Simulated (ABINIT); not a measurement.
# Several settings converged on a (111) slab of Ir (cut from a parent of space group no. 225; 3 atoms in the cell)

```yaml
crystal:
  lattice:
    - [2.70171, 0.00000, 0.00000]
    - [1.35086, 2.33975, 0.00000]
    - [0.00000, 0.00000, 18.41181]
  atoms:
    - { symbol: Ir, position: [0.33333, 0.33333, 0.38019] }
    - { symbol: Ir, position: [0.66667, 0.66667, 0.50000] }
    - { symbol: Ir, position: [0.00000, 0.00000, 0.61981] }
```

Base method: PBE, norm-conserving pseudopotentials (PseudoDojo nc-sr-05 PBE standard) (plane waves; ABINIT).

Base settings: pseudos = [Ir.upf]; ecut = 34 Ha; occopt = 7; tsmear = 0.1 eV; ngkpt = 6 6 1; nshiftk = 1; shiftk = 0 0 0; potentials = PseudoDojo nc-sr-05 PBE standard; nband = 34; kptopt = 1.

The count of work is k-points × plane waves × bands × iterations; it is no time. Core times come from one kind of shared machine, to one figure; runs under 30 s give none.

**The vacuum**

The mesh stays at the base's, so the ladder's end is converged at best in this setting alone.

Only quantities that move along the ladder and can be compared are tabulated.

| vacuum between outermost atoms (Å) | free energy less the last step's (meV/atom) | largest difference of a force vector from the last step's (eV/Å) | count of work / last | core time / last (rough) |
|---|---|---|---|---|
| 3.0 | -353.65 | 1.396 | 0.11 | 0.1 |
| 5.0 | -12.35 | 0.014 | 0.16 | 0.2 |
| 7.0 | -0.55 | 0.001 | 0.22 | 0.2 |
| 14.0 | 0.00 | 0.000 | 1.0 | 1 |

Smallest vacuum between outermost atoms (Å) that holds the forces within 0.01 eV/Å of the last step, with all finer ones: 7.0, at 0.22 of the last step's count of work and about 0.2 of the last step's time; the step before is off by 0.014 eV/Å.

Smallest vacuum between outermost atoms (Å) that holds the free energy within 5 meV/atom of the last step, with all finer ones: 7.0, at 0.22 of the last step's count of work and about 0.2 of the last step's time; the step before is off by 12 meV/atom.

**The plane-wave cutoff**

The mesh stays at the base's, so the ladder's end is converged at best in this setting alone.

Only quantities that move along the ladder and can be compared are tabulated.

```tsv
ecut	free energy less the last step's (meV/atom)	largest difference of a force vector from the last step's (eV/Å)	count of work / last	core time / last (rough)
17 Ha	2027.45	0.021	0.27	0.2
24 Ha	142.04	0.007	0.46	0.3
29 Ha	11.29	0.000	0.64	0.7
34 Ha	0.00	0.000	1.0	1
```

Coarsest ecut that holds the forces within 0.01 eV/Å of the last step, with all finer ones: 24 Ha, at about 0.3 of the last step's time; the step before is off by 0.021 eV/Å.

Coarsest ecut that holds the free energy within 5 meV/atom: not settled: the last two steps still differ by 11 meV/atom, over half the tolerance, so the ladder does not show it.

On the base run: the starting cell has typed, rounded lattice constants, without a prior relaxation at this level. The slab is cut from that crystal, and its faces are unrelaxed. Its lattice was rescaled by up to half a per cent. Spin polarisation is off. Without a gap this mesh is coarse (it stands for a supercell whose shortest in-plane vector is 16 Å).

Left out of this page: 1 run of the series outside the window shown, repeating another row's setting, or not comparable; 1 run of the series failed or unconverged.
